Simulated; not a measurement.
# Unnamed-code run on Ti2Zn (I4/mmm, 3 atoms in the cell): self-consistent single point

Computed with PBEsol, PAW files made with PBE (plane waves; the unnamed code).

The input file:

Unnamed-code input:
```yaml
# Ti2Zn
crystal:
  lattice:
    - [-1.510515, 1.510515, 5.292170]
    - [1.510515, -1.510515, 5.292170]
    - [1.510515, 1.510515, -5.292170]
  atoms:
    - { symbol: Ti, position: [0.663740, 0.663740, 0.000000] }
    - { symbol: Ti, position: [0.336260, 0.336260, 0.000000] }
    - { symbol: Zn, position: [0.000000, 0.000000, 0.000000] }
basis:
  ecutwfc: 420.0
kpoints:
  mp_grid: { grid: [10, 10, 10] }
hamiltonian:
  xc: pbesol
  pseudopotentials: { paw: { folder: ./paw }, kind: paw }
scf:
  occupations: { method: gaussian, width: 0.05 }
output:
  forces: true
  eigenvalues: true
  stress: true
```

Output (repeated stretches shortened):

```
WARN dft: RAYON_NUM_THREADS=1 ignored (pool sized by the plan → 1); use --threads N
basis.fft_grid_basis auto: the FFT boxes are laid along the combinations [[1, 0, 1], [0, 1, 1], [0, 0, 1]] of the cell's own vectors, 3.021, 3.021 and 5.707 Å …
Pseudopotentials: kind: paw
Pseudopotential: Ti, paw, valence charge 12
Pseudopotential: Zn, paw, valence charge 12
Crystal: 3 atoms, lattice volume = 48.300 Å³
Basis set: ecut = 420 eV, 925 PW (Γ), FFT grids on a1+a3, a2+a3, a3, exchange–correlation on 48×48×80 points (8 copies of the dense FFT grid, shifted against one another)
Bands: 22, of which v1, the nominal top of the filled ones, is band 18 counted from 1 (17 counted from 0)
Symmetry: 16 space group operations
Space group: I4/mmm (ITA 139), of the structure as read, at distance tolerance 3.6e-5 Å
k-points: 102 of 1000
PAW frozen core: Ti, regenerated for the run's functional, and the local potential with it
PAW frozen core: Zn, regenerated for the run's functional, and the local potential with it
Initial density: superposition of atomic densities (chi_scale 0.1, normalization cell, long waves kept (reshape's long-wave potential 0.00 eV rms))
Initial wavefunctions: pseudopotential atomic-orbital guess
Eigensolver: davidson
Functional: x = pbesol(κ = 0.804, μ = 0.12345679012345678), c = pbesol(β = 0.046)
SCF iter   1: F=—  HF=-8230.970226 eV  |F-HF|=—  |Δ(HF+E_count)|=         —  Δρ=1.15e-1  dr2=8.14e0  ethr=3.10e-3  ⟨swp⟩=5.4  Hψ=9502  notcnv=0
all-band conjugate gradients solve this SCF's bands
preconditioner: auto → Kerker (q_TF=auto, 2.598 Å⁻¹)
SCF iter   2: F=—  HF=-8229.770338 eV  |F-HF|=—  |Δ(HF+E_count)|=    1.20e0  Δρ=3.63e-2  dr2=2.14e0  ethr=3.10e-3  ⟨swp⟩=2.1  Hψ=4445  notcnv=0  defer=29
SCF iter   3: F=—  HF=-8229.363702 eV  |F-HF|=—  |Δ(HF+E_count)|=   4.07e-1  Δρ=2.66e-2  dr2=7.85e-1  ethr=3.10e-3  ⟨swp⟩=2.0  Hψ=4365  notcnv=0  defer=25
SCF iter   4: F=—  HF=-8229.200412 eV  |F-HF|=—  |Δ(HF+E_count)|=   1.63e-1  Δρ=5.45e-3  dr2=2.26e-2  ethr=2.18e-3  ⟨swp⟩=2.0  Hψ=3610  notcnv=0  defer=25
SCF iter   5: F=—  HF=-8229.200594 eV  |F-HF|=—  |Δ(HF+E_count)|=   1.82e-4  Δρ=3.27e-3  dr2=2.81e-3  ethr=6.27e-5  ⟨swp⟩=2.1  Hψ=4201  notcnv=0  defer=19
SCF iter   6: F=—  HF=-8229.199861 eV  |F-HF|=—  |Δ(HF+E_count)|=   7.33e-4  Δρ=2.96e-4  dr2=5.26e-5  ethr=7.80e-6  ⟨swp⟩=2.0  Hψ=2752  notcnv=0  defer=19
SCF iter   7: F=—  HF=-8229.199874 eV  |F-HF|=—  |Δ(HF+E_count)|=   1.34e-5  Δρ=1.40e-4  dr2=8.39e-6  ethr=1.46e-7  ⟨swp⟩=2.0  Hψ=3513  notcnv=0  defer=19
SCF iter   8: F=—  HF=-8229.199873 eV  |F-HF|=—  |Δ(HF+E_count)|=   9.77e-7  Δρ=4.60e-5  dr2=8.11e-7  ethr=2.33e-8  ⟨swp⟩=2.6  Hψ=3761  notcnv=0  defer=19
SCF iter   9: F=-8229.199873 eV  HF=-8229.199873 eV  |F-HF|=6.61e-8  |Δ(HF+E_count)|=   2.79e-7  Δρ=1.22e-5  dr2=5.80e-8  ethr=2.78e-10  ⟨swp⟩=6.2  Hψ=10524  notcnv=0
SCF 1 converged in 9 iterations: F = -8229.199873 eV  dr2 = 5.80e-8
SCF converged after 9 iterations
Free energy (F): -8229.199873 eV
Harris-Foulkes:  -8229.199873 eV  (|F-HF|=6.61e-8)
Internal energy: -8229.195638 eV  (E = F + TS)
E sigma→0 (E₀):  -8229.197756 eV
Entropy (-TS):   -0.004235 eV (-1.412 meV/atom)
Fermi energy:    12.756631 eV
--- Per-component energies (eV) ---
  E_band       = -254.486736
  E_kinetic    = 708.965227
  E_local      = -3444.123174  (includes V_loc(G=0)·N_el)
  E_nonlocal   = 938.370523
  E_hartree    = 1322.216392
  E_xc         = -309.066818
  E_vxc        = -342.361022  (∫ρ·V_xc dr)
  E_paw        = -3890.226786  (= ΣΔE_a)
  E_vpaw       = -759.783325  (= ΣTr[D̂ρ^β])
  E_aug_tail   = -0.000401  (compensation charges beyond the density's cutoff)
  E_ewald      = -3556.406727
  E_core_change = 1.076125  (= ΣΔE_core)
  E_smearing   = -0.004235  (= −TS)
  E_closure    = 0.000000  (closes the sum)
  Σ components = -8229.199873   (vs F -8229.199873, Δ=0.00e0)
--- Forces (eV/Å), atoms counted from 1 ---
  atom   1  Ti     0.00000000     0.00000000     0.03677295
  atom   2  Ti    -0.00000000    -0.00000000    -0.03677295
  atom   3  Zn     0.00000000     0.00000000     0.00000000
  max |Σ_I F_I| component: 6.94e-18 eV/Å
--- Stress (GPa, compression-positive) ---
       -3.312428       0.000000       0.000000
        0.000000      -3.312428      -0.000000
        0.000000      -0.000000      -2.621147
  P = ⅓ Tr σ = -3.0820 GPa (-30.820 kbar)
  The stress holds the Pulay correction. Without it, at fixed plane waves, as pw.x and ABINIT print it: P = -3.1296 GPa
--- Band table (eV; the first three rows and the last of 102) ---
  k-point 0: bands = ["-43.9154", "-43.7929", "-20.4154", "-20.1783", "-20.1783", "-20.0411", "-19.9846", "-19.9846", "4.7935", "5.4535", "5.6257", "5.8587", "5.8587", "5.9740", "9.5535", "11.1108", "11.3278", "13.1492", "13.8902", "13.8902", [...]
  k-point 1: bands = ["-43.9047", "-43.7936", "-20.4086", "-20.2143", "-20.2052", "-20.0179", "-20.0150", "-20.0011", "5.1372", "5.5050", "5.6807", "5.8256", "5.8312", "5.9389", "9.8779", "11.1687", "11.4835", "13.0612", "13.6258", "13.7876", [...]
  k-point 2: bands = ["-43.8764", "-43.7953", "-20.3980", "-20.2753", "-20.2604", "-20.0948", "-20.0441", "-19.9936", "5.6542", "5.6979", "5.7466", "5.7627", "5.7798", "6.2754", "10.6852", "11.2953", "11.8466", "12.7417", "13.3217", "13.3742", [...]
  k-point 101: bands = ["-43.9128", "-43.7956", "-20.3780", "-20.1806", "-20.1806", "-20.0806", "-19.9822", "-19.9822", "5.2479", "5.4455", "5.8561", "5.8561", "5.9333", "5.9746", "7.6377", "11.3468", "11.3511", "13.1777", "13.4902", "13.4902", [...]
```

The run converged in 9 iterations.

The starting cell comes from a database of computed structures (which also holds hypothetical and non-ambient phases and stackings), without a prior relaxation at this level. Spin polarisation is off. With a pressure of about -3 GPa the cell is away from its equilibrium volume at this level. The unnamed code's pressure includes its estimate of the finite-basis (Pulay) stress.
